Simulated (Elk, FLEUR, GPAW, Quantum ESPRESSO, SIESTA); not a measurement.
## NiO (Fm-3m, 4 atoms in the cell) computed with different codes at matched settings

Self-consistent single point.

```yaml
crystal:
  lattice:
    - [4.28157, 2.14079, 2.14079]
    - [2.14079, 4.28157, 2.14079]
    - [2.14079, 2.14079, 4.28157]
  atoms:
    - { symbol: Ni, position: [0.00000, 0.00000, 0.00000], spin: 2.0 }
    - { symbol: Ni, position: [0.50000, 0.50000, 0.50000], spin: -2.0 }
    - { symbol: O, position: [0.25000, 0.25000, 0.25000] }
    - { symbol: O, position: [0.75000, 0.75000, 0.75000] }
```
(The spins are starting values, not results.)

All programs got the same cell, k-point mesh and kind of occupations, and the same starting moments (in SIESTA's words: PAO.EnergyShift = 0.005 Ry; MeshCutoff = 400 Ry; OccupationFunction = FD; Spin = polarized; DM.InitSpin = [1 +2.00, 2 -2.00, 3 +0.00, 4 +0.00]); potentials, basis and cutoffs are each program's usual ones.

| code | model | gap on the mesh (eV) | k-points | cutoff |
|---|---|---|---|---|
| SIESTA | GGA PBE, numerical atomic orbitals DZP, PseudoDojo PBE standard norm-conserving potentials (rewritten from UPF to PSML) | 0.964 | 172 | grid 400 Ry |
| Elk | PBE, all-electron FP-LAPW, Elk's shipped species files, APW+lo basis with extra local orbitals | 1.028 | 44 | rgkmax 7.5 |
| FLEUR | PBE, all-electron FLAPW (FLEUR), scalar-relativistic valence | 1.028 | 44 | Kmax 4.5 1/bohr |
| Quantum ESPRESSO | PBE, PSlibrary PAW (PBE) pseudopotentials | 1.041 | 44 | 55 Ry |
| GPAW | PBE, GPAW PAW datasets PBE (gpaw-data 1.0.1) | 1.037 | 44 | 950 eV |

Gaps are read on the mesh.

The spread over the programs that give each value: gap on the mesh within 0.077 eV.

The starting cell has typed, rounded lattice constants, without a prior relaxation at this level. Its lattice was rescaled by a random factor within 2.5 % of one. On SIESTA's run: The magnetic order is the one reached from the typed start; others were not searched systematically. Values carry the incompleteness of an atom-centred basis. In the base run, with a pressure of about -12 GPa the cell is away from its equilibrium volume at this level.

Q: Why do the programs differ, and what cannot be compared?

A: Differences of this kind can come from the potentials, where these differ, and from what each basis and cutoff leave unconverged. The valence holds different numbers of electrons (SIESTA 48, FLEUR 44, Quantum ESPRESSO 32, GPAW 44). The zero of total energies and Fermi levels follows the potentials and each program's conventions, so they are not compared here. SIESTA uses small atom-centred bases, whose incompleteness enters pressures, forces and empty levels differently from a plane-wave cutoff. Elk and FLEUR treat all electrons, but the usual bases taken here (sphere radii, linearisation, local orbitals, empty states) were not tested for convergence, so the values are no reference for the others. Site moments depend on each program's spheres or projections; the total moment of the cell does not. The programs reduce the same mesh by symmetry to different extents, which changes the work and not the result.

Left out of this page: unnamed code (not drawn, or without a comparable value); ABINIT (with a known weakness of the program).
